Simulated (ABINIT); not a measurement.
## ABINIT run on Li3Ag (I4/mmm, 4 atoms in the cell): self-consistent single point

Computed with LDA (PW92), norm-conserving pseudopotentials (PseudoDojo nc-sr-04 LDA standard) (plane waves; ABINIT).

Input:

```
# Li3Ag, PseudoDojo nc-sr-04 LDA standard
pp_dirpath "./"
pseudos "Li.upf, Ag.upf"
acell 4.7139583153 4.7139583153 4.7139583153 Angstrom
rprim
        -0.4460790400    0.4460790400    0.7759039761
         0.4460790400   -0.4460790400    0.7759039761
         0.4460790400    0.4460790400   -0.7759039761
natom 4
ntypat 2
znucl 3 47
typat 1 1 1 2
xred
         0.2500000000    0.7500000000    0.5000000000
         0.7500000000    0.2500000000    0.5000000000
         0.5000000000    0.5000000000    0.0000000000
         0.0000000000    0.0000000000    0.0000000000
ecut 43
occopt 7
tsmear 0.1 eV
nband 19
kptopt 1
ngkpt 5 5 5
nshiftk 1
shiftk 0 0 0
nstep 50
tolvrs 1.0e-11
prtwf 0
prtden 0
```

Output, abridged:

```
 Symmetries : space group I4/m m m (#139); Bravais tI (body-center tetrag.)

 -outvars: echo values of preprocessed input variables --------
            acell      8.9080902178E+00  8.9080902178E+00  8.9080902178E+00 Bohr
             ecut      4.30000000E+01 Hartree
              ixc       -1012
         kptrlatt        5    0    0      0    5    0      0    0    5
          kptrlen      3.97371233E+01
            natom           4
            nband          19
            ngfft          54      54      54
             nkpt          18
            nstep          50
             nsym          16
           ntypat           2
           occopt           7
            rprim     -4.4607904000E-01  4.4607904000E-01  7.7590397610E-01
                       4.4607904000E-01 -4.4607904000E-01  7.7590397610E-01
                       4.4607904000E-01  4.4607904000E-01 -7.7590397610E-01
          spgroup         139
           tolvrs      1.00000000E-11
           tsmear      3.67493254E-03 Hartree
            typat      1  1  1  2
             xred      2.5000000000E-01  7.5000000000E-01  5.0000000000E-01
                       7.5000000000E-01  2.5000000000E-01  5.0000000000E-01
                       5.0000000000E-01  5.0000000000E-01  0.0000000000E+00
                       0.0000000000E+00  0.0000000000E+00  0.0000000000E+00
            znucl        3.00000   47.00000

== DATASET  1 ==================================================================

 Real(R)+Recip(G) space primitive vectors, cartesian coordinates (Bohr,Bohr^-1):
 R(1)= -3.9737123  3.9737123  6.9118226  G(1)=  0.0000000  0.1258269  0.0723398
 R(2)=  3.9737123 -3.9737123  6.9118226  G(2)=  0.1258269  0.0000000  0.0723398
 R(3)=  3.9737123  3.9737123 -6.9118226  G(3)=  0.1258269  0.1258269  0.0000000
 Unit cell volume ucvol=  4.3656149E+02 bohr^3
 Angles (23,13,12)=  1.27015208E+02  1.27015208E+02  7.82258756E+01 degrees

 getcut: wavevector=  0.0000  0.0000  0.0000  ngfft=  54  54  54
         ecut(hartree)=     43.000   => boxcut(ratio)=   2.05395

12 -1012 1 -1 1944                            pspcod,pspxc,lmax,lloc,mmax
     nproj     2     2     0

12 -1012 2 -1 1484                            pspcod,pspxc,lmax,lloc,mmax
     nproj     2     2     2

   9.96623151E+02                                ecore*ucvol(ha*bohr**3)

_setup2: Arith. and geom. avg. npw (full set) are    5879.480    5879.470

--- !BeginCycle
solver: {iscf: 7, nstep: 50, nline: 4, wfoptalg: 0, }
tolerances: {tolvrs: 1.00E-11, }
...

     iter   Etot(hartree)      deltaE(h)  residm     vres2
 ETOT  1  -175.97414242894    -1.760E+02 1.257E-01 1.115E+03
 ETOT  2  -176.20009780686    -2.260E-01 3.127E-03 1.348E+03
 ETOT  3  -176.35592234584    -1.558E-01 1.298E-03 1.642E+01
 ETOT  4  -176.35645825189    -5.359E-04 3.088E-04 7.758E+00
 ETOT  5  -176.35703405324    -5.758E-04 1.052E-04 2.453E-01
 ETOT  6  -176.35704923891    -1.519E-05 3.391E-05 3.223E-03
 ETOT  7  -176.35704952492    -2.860E-07 1.118E-05 1.214E-05
 ETOT  8  -176.35704952562    -6.992E-10 1.490E-05 6.766E-06
 ETOT  9  -176.35704952602    -4.005E-10 6.555E-06 1.167E-07
 ETOT 10  -176.35704952602    -5.826E-12 9.269E-06 5.006E-10
 ETOT 11  -176.35704952603    -5.201E-12 3.962E-06 1.492E-12

 At SCF step   11       vres2   =  1.49E-12 < tolvrs=  1.00E-11 =>converged.

 Cartesian components of stress tensor (hartree/bohr^3)
  sigma(1 1)=  6.19322610E-05  sigma(3 2)=  0.00000000E+00
  sigma(2 2)=  6.19322610E-05  sigma(3 1)=  0.00000000E+00
  sigma(3 3)=  6.97309323E-05  sigma(2 1)=  0.00000000E+00

 ----iterations are completed or convergence reached----

 reduced coordinates (array xred) for    4 atoms
       0.250000000000      0.750000000000      0.500000000000
       0.750000000000      0.250000000000      0.500000000000
       0.500000000000      0.500000000000      0.000000000000
       0.000000000000      0.000000000000      0.000000000000
 cartesian forces (eV/Angstrom) at end:
    1      0.00000000000000     0.00000000000000    -0.00000000000000
    2     -0.00000000000000     0.00000000000000     0.00000000000000
    3     -0.00000000000000    -0.00000000000000    -0.00000000000000
    4     -0.00000000000000    -0.00000000000000    -0.00000000000000
 frms,max,avg= 4.2937355E-30 8.7727595E-30   0.000E+00  0.000E+00  0.000E+00 e/A
 length scales=  8.908090217756  8.908090217756  8.908090217756 bohr
              =  4.713958315300  4.713958315300  4.713958315300 angstroms
 Fermi (or HOMO) energy (hartree) =   0.12544   Average Vxc (hartree)=  -0.33766
 Eigenvalues (hartree) for nkpt=  18  k points:
 kpt#   1, nband= 19, wtk=  0.00800, kpt=  0.0000  0.0000  0.0000 (reduced coord)
  -3.25599   -1.91620   -1.91580   -1.91580   -1.54112   -1.52987   -1.52920   -0.05974
  -0.04909   -0.04558   -0.04558   -0.04155   -0.03704    0.24715    0.27076    0.27076
   0.29728    0.30213    0.30213
      occupation numbers for kpt#   1
   2.00000    2.00000    2.00000    2.00000    2.00000    2.00000    2.00000    2.00000
   2.00000    2.00000    2.00000    2.00000    2.00000    0.00000    0.00000    0.00000
   0.00000    0.00000    0.00000
 prteigrs : prtvol=0 or 1, do not print more k-points.

--- !EnergyTerms
comment             : Components of total free energy in Hartree
kinetic             :  6.81875735413009E+01
hartree             :  6.04788119894798E+01
xc                  : -2.77652608474562E+01
Ewald energy        : -8.85367499938462E+01
psp_core            :  2.28289295294097E+00
local_psp           : -1.75238413138950E+02
non_local_psp       : -1.57656796285448E+01
internal            : -1.76356825125076E+02
'-kT*entropy'       : -2.24400951364327E-04
total_energy        : -1.76357049526027E+02
total_energy_eV     : -4.79891937106975E+03
band_energy         : -2.74345117976907E+01
...

-Cartesian components of stress tensor (GPa)         [Pressure= -1.8986E+00 GPa]
- sigma(1 1)=  1.82210972E+00  sigma(3 2)=  0.00000000E+00
- sigma(2 2)=  1.82210972E+00  sigma(3 1)=  0.00000000E+00
- sigma(3 3)=  2.05155451E+00  sigma(2 1)=  0.00000000E+00

 Calculation completed.
```

The run converged in 11 iterations.

The starting cell comes from a database of computed structures (which also holds hypothetical and non-ambient phases and stackings), without a prior relaxation at this level. Its lattice was rescaled by up to half a per cent.

Cost on one core of a shared machine: roughly 70 s.
